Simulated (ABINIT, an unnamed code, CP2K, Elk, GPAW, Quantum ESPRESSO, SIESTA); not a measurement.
## One structure in several programs: K₂Se (Fm-3m, 3 atoms in the cell)

Self-consistent single point, at a second geometry (lattice scaled by 0.98). First geometry:

```
CELL_PARAMETERS angstrom
      0.00000     3.83595     3.83595
      3.83595     0.00000     3.83595
      3.83595     3.83595     0.00000
ATOMIC_POSITIONS crystal
  K  0.25000 0.25000 0.25000
  K  0.75000 0.75000 0.75000
  Se 0.00000 0.00000 0.00000
```

Shared settings, as the unnamed code writes them: kpoints.mp_grid.grid = 8 8 8; scf.occupations.method = fixed. Potentials and cutoffs stand in the table.

```
code                                                                                                                                 model  ΔF from the first geometry (meV/atom)  pressure (GPa)  gap on the mesh (eV)       cutoff
----------------  ------------------------------------------------------------------------------------------------------------------------  -------------------------------------  --------------  --------------------  -----------
SIESTA            LDA PW92, numerical atomic orbitals DZP, PseudoDojo LDA standard norm-conserving potentials (rewritten from UPF to PSML)                                  -14.7           -0.47                 1.826  grid 350 Ry
Quantum ESPRESSO                                                                       LDA (PZ), GBRV 1.5 ultrasoft (LDA) pseudopotentials                                  -13.8           -1.28                 2.019        40 Ry
unnamed                                                                                                LDA (PW92), PAW files made with PBE                                  -13.9           -0.51                 2.020      default
ABINIT                                                     LDA (PW92), norm-conserving pseudopotentials (PseudoDojo nc-sr-04 LDA standard)                                  -14.1           -0.51                 2.020        43 Ha
Elk                                  LDA (PW92), all-electron FP-LAPW, Elk's shipped species files, APW+lo basis with extra local orbitals                                  -12.1               –                 2.037     rgkmax 8
CP2K                                                  LDA (Pade form), GPW, DZVP-MOLOPT-SR-GTH basis, GTH-PADE potentials (GTH_POTENTIALS)                                  -12.0           -0.34                 2.114  grid 500 Ry
GPAW                                                                         LDA (Perdew-Wang 92), GPAW PAW datasets LDA (gpaw-data 1.0.1)                                  -14.0           -0.56                 2.028       550 eV
```

For Quantum ESPRESSO (by 0.8 GPa) the energy change implies a higher mean pressure, against the two pressures, than for the other programs: a sign of finite-basis (Pulay) stress.

A dash marks a value that a program does not give, or that is left out as unsure.

Gaps are read on the mesh.

The spread over the programs that give each value: ΔF from the first geometry within 2.7 meV/atom; pressure within 0.94 GPa; gap on the mesh within 0.288 eV.

SIESTA and CP2K use small atom-centred bases, whose incompleteness enters pressures, forces and empty levels differently from a plane-wave cutoff. Elk treats all electrons, but the usual bases taken here (sphere radii, linearisation, local orbitals, empty states) were not tested for convergence, so the values are no reference for the others. The unnamed code's pressure is given at a fixed set of plane waves, as the other plane-wave codes print theirs. The same LDA comes in different parametrisations, which differ slightly. In the gap, SIESTA (by 0.195) lies more than 0.12 eV from the median of the plane-wave programs.

The starting cell comes from a database of computed structures (which also holds hypothetical and non-ambient phases and stackings), without a prior relaxation at this level. For this run, on top of that: lattice scaled by 0.98.

Left out of this page: FLEUR (with a known weakness of the program).

Keys are those of the unnamed code.
